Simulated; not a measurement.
Base system: KF in the rock salt structure (space group Fm-3m, No. 225; a = 5.421 Å). Axes: x, y, z lie along the cube axes.

Level of theory: Kohn–Sham DFT with the PBE functional, run with PAW and 420 eV plane waves, without spin-orbit coupling.

A first run, uniaxial strain ε_yy = +0.78 %, gives secant values C11 ≈ 56 GPa and C12 ≈ 14 GPa from its stress. A second run applies isotropic strain −3.00 %.

Q: What does linear elasticity predict for the bulk modulus −ΔP/(ΔV/V₀) in the second run, and what does the run give?

A: Linear elasticity: (C11 + 2 C12)/3 = 28 GPa. The run gives 38 GPa; any difference comes from nonlinear terms at these strains and numerical noise.

Stability against distortions was not tested.
